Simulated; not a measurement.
A structure of (Ti,Zr)O2 alloy cell TiZrO4 (anatase start) off equilibrium:

```
CELL_PARAMETERS angstrom
      1.97025    -1.97025    -5.12892
     -7.88101     0.00000     0.00000
      0.00000     7.88101     0.00000
ATOMIC_POSITIONS crystal
  Zr 0.00000 0.50000 0.00000
  Zr 0.00000 0.00000 0.00000
  Zr 0.00000 0.50000 0.50000
  Zr 0.00000 0.00000 0.50000
  Ti 0.50000 0.37500 0.12500
  Ti 0.50000 0.87500 0.12500
  Ti 0.50000 0.37500 0.62500
  Ti 0.50000 0.87500 0.62500
  O  0.11422 0.27856 0.02856
  O  0.11422 0.77856 0.02856
  O  0.11422 0.27856 0.52856
  O  0.11422 0.77856 0.52856
  O  0.57240 0.39310 0.89310
  O  0.57240 0.89310 0.89310
  O  0.57240 0.39310 0.39310
  O  0.57240 0.89310 0.39310
  O  0.42760 0.10690 0.60690
  O  0.42760 0.60690 0.60690
  O  0.42760 0.10690 0.10690
  O  0.42760 0.60690 0.10690
  O  0.88578 0.47144 0.22144
  O  0.88578 0.97144 0.22144
  O  0.88578 0.47144 0.72144
  O  0.88578 0.97144 0.72144
```

These are PBE (plane waves to 420 eV, PAW) values and carry that method's errors. Scalar-relativistic, without spin–orbit coupling; the runs are not spin-polarised. Its k-point mesh 5×3×3, Fermi–Dirac width 0.01 eV.

Question: What forces act on the atoms (eV/Å, in the order given), and what is the pressure?

Answer: 
| atom | Fx | Fy | Fz |
|---|---|---|---|
| Zr1 | 0.000 | 0.000 | 0.000 |
| Zr2 | 0.000 | 0.000 | 0.000 |
| Zr3 | 0.000 | 0.000 | 0.000 |
| Zr4 | 0.000 | 0.000 | 0.000 |
| Ti5 | 0.000 | 0.000 | 0.000 |
| Ti6 | 0.000 | 0.000 | 0.000 |
| Ti7 | 0.000 | 0.000 | 0.000 |
| Ti8 | 0.000 | 0.000 | 0.000 |
| O9 | 0.000 | 0.000 | 0.158 |
| O10 | 0.000 | 0.000 | 0.158 |
| O11 | 0.000 | 0.000 | 0.158 |
| O12 | 0.000 | 0.000 | 0.158 |
| O13 | 0.000 | 0.000 | -0.093 |
| O14 | 0.000 | 0.000 | -0.093 |
| O15 | 0.000 | 0.000 | -0.093 |
| O16 | 0.000 | 0.000 | -0.093 |
| O17 | 0.000 | 0.000 | 0.093 |
| O18 | 0.000 | 0.000 | 0.093 |
| O19 | 0.000 | 0.000 | 0.093 |
| O20 | 0.000 | 0.000 | 0.093 |
| O21 | 0.000 | 0.000 | -0.158 |
| O22 | 0.000 | 0.000 | -0.158 |
| O23 | 0.000 | 0.000 | -0.158 |
| O24 | 0.000 | 0.000 | -0.158 |

Pressure: -2.33 GPa.
